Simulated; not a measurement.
Start from a 28-atom supercell of BN in the h-BN type structure (space group P6_3/mmc, No. 194; a = 2.506 Å, c = 6.616 Å; layered, stacked along the Cartesian z axis) at its relaxed geometry.

(Cell as relaxed with PBE-D3(BJ).)

Levels (PAW, earlier PAW set): PBE-D3(BJ) (420 eV, spin-orbit coupling left out); PBEsol-D3(BJ) (420 eV, scalar-relativistic without spin-orbit coupling).

Each level relaxes its own structure.

The change: a neutral Li interstitial (started 2.09 Å from the nearest host atom), atoms relaxed at fixed cell, starting from a slightly rattled geometry.

```
quantity                              PBE-D3(BJ)  PBEsol-D3(BJ)
----------------------------  ------------------  -------------
final site of the added atom  4 N at 1.99–2.18 Å            ___
pressure                                 2.1 GPa            ___
total moment of the cell                  0.0 μB            ___
```

**Question.** Given the PBE-D3(BJ) results, estimate those of PBEsol-D3(BJ).

**Answer.** 
- final site of the added atom, PBEsol-D3(BJ): 4 N at 1.98–2.18 Å
- pressure, PBEsol-D3(BJ): 2.1 GPa
- total moment of the cell, PBEsol-D3(BJ): 0.0 μB

The two agree on the final site of the added atom (four N neighbours at nearly the same distances), the pressure and the total moment of the cell. Neither level is exact; PBEsol-D3(BJ) is the comparison here, not a measurement.

The cell is small, so the values are those of an ordered compound at a high defect concentration; dilute-limit values will differ. A case with no gap was solved on a k-mesh chosen for an insulator, which is coarse for it. Starting moments died away, wholly or in part, for Li interstitial (started 2.09 Å from the nearest host atom) and Li interstitial (started 2.04 Å from the nearest host atom); another magnetic solution may exist.
